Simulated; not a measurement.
Base system: BaS in the rock salt structure (space group Fm-3m, No. 225).

```
BaS
1.0
    0.00000     3.21440     3.21440
    3.21440     0.00000     3.21440
    3.21440     3.21440     0.00000
Ba S
1 1
Direct
  0.00000   0.00000   0.00000
  0.50000   0.50000   0.50000
```

Cartesian axes are those of the cell as printed.

Calculations: PBE, scalar-relativistic without spin-orbit coupling.

Before the change:

| Property | Result |
|---|---|
| Volume per atom | 33.21 Å³ |
| Valley order | X along ⟨100⟩ 2.23 eV; Γ 3.59 eV |
| Valence-band top at Γ | 0.00, 0.00, 0.00 eV |

It is then changed as follows: biaxial strain +0.83 %, plane normal [111], relaxed out of plane (Cartesian); in-plane vectors clamped, the third vector and the atoms free.

### Question
What does the calculation give for the volume per atom, valley order and valence-band top at Γ after the change?

### Answer
The volume per atom increases by 0.303 Å³ to 33.52 Å³; the valley order (the lowest conduction-band minima on the path, energy above the VBM, named in the base's zone) goes from X along ⟨100⟩ 2.23 eV; Γ 3.59 eV to X along [001] 2.22 eV; Γ 3.51 eV; the valence-band top at Γ (three highest levels, from the VBM) changes from 0.00, 0.00, 0.00 eV to 0.00, -0.04, -0.04 eV.

The levels and masses belong to the bands next to the band gap. Whether these cells are dynamically stable was not tested.
